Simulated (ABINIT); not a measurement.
```xyz
4
Lattice="3.5409 0.0000 0.0000 0.0000 3.5409 0.0000 0.0000 0.0000 3.5409" Properties=species:S:1:pos:R:3 pbc="T T T"
Ni     1.7705     0.0000     1.7705
Ni     0.0500     1.7705     1.7705
Ni     1.7705     1.7705     0.0000
Ge     0.0000     0.0000     0.0000
```

Level of theory: PBEsol, norm-conserving pseudopotentials (PseudoDojo nc-sr-04 PBEsol standard) (plane waves; ABINIT 10.0.3).

The set-up and first iterations of an ABINIT log for Ni3Ge (P4mm, 4 atoms in the cell):

```
 Symmetries : space group P4 m m (# 99); Bravais tP (primitive tetrag.)

 -outvars: echo values of preprocessed input variables --------
            acell      6.6913709189E+00  6.6913709189E+00  6.6913709189E+00 Bohr
             ecut      4.90000000E+01 Hartree
           enunit           2
              ixc     -116133
         kptrlatt        4    0    0      0    4    0      0    0    4
          kptrlen      2.67654837E+01
            natom           4
            nband          34
            ngfft          45      45      45
             nkpt          18
            nstep          60
             nsym           8
           ntypat           2
           occopt           7
          spgroup          99
           tolvrs      1.00000000E-10
           tsmear      3.67493000E-03 Hartree
            typat      1  1  1  2
             xred      5.0000000219E-01  0.0000000000E+00  5.0000000000E-01
                       1.4121000050E-02  5.0000000000E-01  5.0000000000E-01
                       5.0000000219E-01  5.0000000000E-01  0.0000000000E+00
                       0.0000000000E+00  0.0000000000E+00  0.0000000000E+00
            znucl       28.00000   32.00000

== DATASET  1 ==================================================================

 Real(R)+Recip(G) space primitive vectors, cartesian coordinates (Bohr,Bohr^-1):
 R(1)=  6.6913709  0.0000000  0.0000000  G(1)=  0.1494462  0.0000000  0.0000000
 R(2)=  0.0000000  6.6913709  0.0000000  G(2)=  0.0000000  0.1494462  0.0000000
 R(3)=  0.0000000  0.0000000  6.6913709  G(3)=  0.0000000  0.0000000  0.1494462
 Unit cell volume ucvol=  2.9960242E+02 bohr^3
 Angles (23,13,12)=  9.00000000E+01  9.00000000E+01  9.00000000E+01 degrees

 getcut: wavevector=  0.0000  0.0000  0.0000  ngfft=  45  45  45
         ecut(hartree)=     49.000   => boxcut(ratio)=   2.08677

12 -116133 2 -1 1356                          pspcod,pspxc,lmax,lloc,mmax
     nproj     2     2     2

12 -116133 2 -1 1560                          pspcod,pspxc,lmax,lloc,mmax
     nproj     2     2     2

   6.09163715E+03                                ecore*ucvol(ha*bohr**3)

_setup2: Arith. and geom. avg. npw (full set) are    4906.891    4906.831
--- !BeginCycle
solver: {iscf: 7, nstep: 60, nline: 4, wfoptalg: 0, }
tolerances: {tolvrs: 1.00E-10, }
...

     iter   Etot(hartree)      deltaE(h)  residm     vres2
 ETOT  1  -584.29781406426    -5.843E+02 6.084E-01 1.344E+04
 ETOT  2  -581.76341594605     2.534E+00 1.230E+00 5.380E+04
 ETOT  3  -589.35363255781    -7.590E+00 2.248E-01 1.413E+04
 ETOT  4  -590.43609875952    -1.082E+00 1.754E-01 8.451E+03
 ETOT  5  -590.64295272881    -2.069E-01 2.912E-02 7.572E+03
```

Will this run converge, and how will it end?

The run ended unconverged after 60 iterations. It gives no final result for the task that was set. Its 34 bands only just hold the 68 valence electrons, so there are no empty bands: every band is forced full at every k-point and the smearing has no effect, which is wrong for a metal such as Ni3Ge. The energies, Fermi level and forces below belong to that forced filling; more bands are needed. The log goes on:

```
   [... 51 lines left out ...]
 ETOT 57  -592.20428079610    -1.317E-06 1.756E-05 1.765E-04
 ETOT 58  -592.20428207547    -1.279E-06 1.731E-05 3.241E-05
 ETOT 59  -592.20428330287    -1.227E-06 1.348E-05 6.311E-06
 ETOT 60  -592.20428451887    -1.216E-06 1.329E-05 2.824E-06

 Cartesian components of stress tensor (hartree/bohr^3)
  sigma(1 1)=  7.52242101E-05  sigma(3 2)=  0.00000000E+00
  sigma(2 2)=  7.80103291E-05  sigma(3 1)=  0.00000000E+00
  sigma(3 3)=  7.80103291E-05  sigma(2 1)=  0.00000000E+00
 scprqt:  WARNING -
  nstep=   60 was not enough SCF cycles to converge;
  potential residual=  2.824E-06 exceeds tolvrs=  1.000E-10

 ----iterations are completed or convergence reached----

 reduced coordinates (array xred) for    4 atoms
       0.500000002188      0.000000000000      0.500000000000
       0.014121000050      0.500000000000      0.500000000000
       0.500000002188      0.500000000000      0.000000000000
       0.000000000000      0.000000000000      0.000000000000
 cartesian forces (eV/Angstrom) at end:
    1      0.26590087358160    -0.00000000000000    -0.00000000000000
    2     -0.49267389977689    -0.00000000000000    -0.00000000000000
    3      0.26590087358160    -0.00000000000000    -0.00000000000000
    4     -0.03912784738631    -0.00000000000000    -0.00000000000000
 frms,max,avg= 1.7927286E-01 4.9267390E-01   4.883E-04  0.000E+00  0.000E+00 e/A
 length scales=  6.691370918900  6.691370918900  6.691370918900 bohr
   [... lines left out ...]
 Fermi (or HOMO) energy (hartree) =   0.42434   Average Vxc (hartree)=  -0.52066
 Fermi (or HOMO) energy (eV) =  11.54693   Average Vxc (eV)= -14.16799
   [... lines left out ...]
internal            : -5.92204284518867E+02
'-kT*entropy'       : -4.05233867619295E-15
total_energy        : -5.92204284518867E+02
total_energy_eV     : -1.61146981095795E+04
band_energy         : -4.96218602250546E+01
...

-Cartesian components of stress tensor (GPa)         [Pressure= -2.2678E+00 GPa]
- sigma(1 1)=  2.21317230E+00  sigma(3 2)=  0.00000000E+00
- sigma(2 2)=  2.29514273E+00  sigma(3 1)=  0.00000000E+00
- sigma(3 3)=  2.29514273E+00  sigma(2 1)=  0.00000000E+00

 Calculation completed.
```

The starting cell comes from a database of computed structures (which also holds hypothetical and non-ambient phases and stackings), without a prior relaxation at this level. Its lattice was rescaled by up to half a per cent. One atom was moved a little off its site on purpose.

The run was DFT, PBEsol, plane waves, norm-conserving pseudopotentials (PseudoDojo nc-sr-04 PBEsol standard). Main settings of its input:

```
setting                                   value
----------  -----------------------------------
pseudos                        [Ni.upf, Ge.upf]
ecut                                      49 Ha
ixc                                     -116133
occopt                                        7
tsmear                            0.00367493 Ha
ngkpt                                     4 4 4
nshiftk                                       1
shiftk                                    0 0 0
potentials  PseudoDojo nc-sr-04 PBEsol standard
nband                                        34
kptopt                                        1
nstep                                        60
```
